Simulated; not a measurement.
**Amorphous gallium oxide (Ga$_{30}$O$_{45}$)**

The cell was made by melting and quenching with the CHGNet potential and then relaxed with DFT. O atoms were pushed apart under 1.9 Å during the dynamics, to hinder bonds among them. The hot cell started wider than the set density and was brought back towards it in steps. It is the lowest in DFT energy of 2 quenches. It is a model cell: composition and starting density were chosen by hand, and all elements were melted together. No dispersion term was used.

Methods: PBE, scalar-relativistic without spin-orbit coupling; r2SCAN, scalar-relativistic without spin-orbit coupling; HSE06, scalar-relativistic without spin-orbit coupling. Geometry, pressure, stress and energy are those of the PBE run. Its sampling: a 2×2×2 Γ-centred mesh; Fermi-Dirac width 0.02 eV; no spin polarisation. Other functionals are single points at the zone centre (r2SCAN at 500 eV; exact exchange cut at the cell's faces), free to take moments where seeds were set. At PBE the levels at the filled edge of the gap are localised (band-tail or defect states), and the nearest spread-out levels lie 1.8 eV apart at the zone centre.

```yaml
number_of_atoms_in_the_cell: 75
Density (held, not predicted): 4.86 g/cm^3
volume_per_atom: 86.5 bohr³
Pressure on a 2×2×2 Γ-centred mesh: -19.4 kbar
Largest force and stress component on that mesh (the relaxation ran on the zone centre alone): 0.04 eV/Å and 2.0 GPa
Energy relative to beta Ga2O3 (lowest mix at this level among the phases computed, not always the ambient ones): 122 meV/atom
Level gap on a 2×2×2 Γ-centred mesh (PBE): 0.94 eV
Level gap at the zone centre (PBE): 0.93 eV
Level gap at the zone centre (r2SCAN): 1.40 eV
Level gap at the zone centre (HSE06): 2.51 eV
```

Bonds are counted up to Ga-Ga 2.68 Å, Ga-O 2.34 Å, O-O 1.58 Å. Two cations that share two anions don't count as bonded, nor two that share one unless they lie closer than Ga-Ga 2.61 Å.

```
Item                                                              Result
---------------------------------  -------------------------------------
Mean coordination of Ga by anions  4.47 (18 with 4, 10 with 5, 2 with 6)
Mean coordination of O              2.98 (2 with 2, 42 with 3, 1 with 4)
Mean Ga-O bond                     1.938 Å (spread 0.090 Å, 134 counted)
Bond angle at Ga                               mean 107.5°, spread 21.6°
```

Its density started from a set value of 4.86 g/cm³. Cooling (nominally 88 K/ps over its main leg) ran many orders faster than in experiment, which tends to leave more defects and strain. A cell of this size samples the disorder only roughly. The volume was held where the preparation left it and the shape relaxed, at a PBE pressure of -1.9 GPa (tension). Stress components on the final sampling reach 2.0 GPa.
